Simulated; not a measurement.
The starting structures come from a database of crystals and need not be the phases stable at ambient conditions.

By PBEsol, the system below comes out a metal.

Here is the system:

```yaml
crystal:
  lattice:
    - [2.98301, 0.00000, 0.00000]
    - [0.00000, 2.98301, 0.00000]
    - [0.00000, 0.00000, 2.98301]
  atoms:
    - { symbol: Si, position: [0.50000, 0.50000, 0.50000] }
    - { symbol: Rh, position: [0.00000, 0.00000, 0.00000] }
```

Space group of this cell: Pm-3m, CsCl type. The cell is taken as given; by PBEsol its mean pressure is -7.9 GPa.

Calculation: PBEsol (plane waves, PAW).

Varied: the period of the mesh across the current. Costs are rough processor-time ratios of whole runs on one shared host; the tightest setting serves as the reference and is not exact either. The current runs along the normal of (001).

```json
[
 {"setting": "10×10", "rough cost against the tightest": "about 1/10", "ballistic conductance per area (both spins) (× 10¹⁵ S/m²)": "1.22"},
 {"setting": "14×14", "rough cost against the tightest": "about 1/10", "ballistic conductance per area (both spins) (× 10¹⁵ S/m²)": "1.27"},
 {"setting": "22×22", "rough cost against the tightest": "about 1/7", "ballistic conductance per area (both spins) (× 10¹⁵ S/m²)": "1.24"},
 {"setting": "38×38", "rough cost against the tightest": "about 1/3", "ballistic conductance per area (both spins) (× 10¹⁵ S/m²)": "1.26"},
 {"setting": "68×68", "rough cost against the tightest": "1", "ballistic conductance per area (both spins) (× 10¹⁵ S/m²)": "1.26"}
]
```

Task: Which is the loosest setting from which on the ballistic conductance per area (both spins) stays within 0.13 × 10¹⁵ S/m² of the tightest one?

Result: 10×10; its cost against the tightest setting's is about 1/10. Every setting of the series meets this tolerance; the loosest misses by 0.045 × 10¹⁵ S/m².
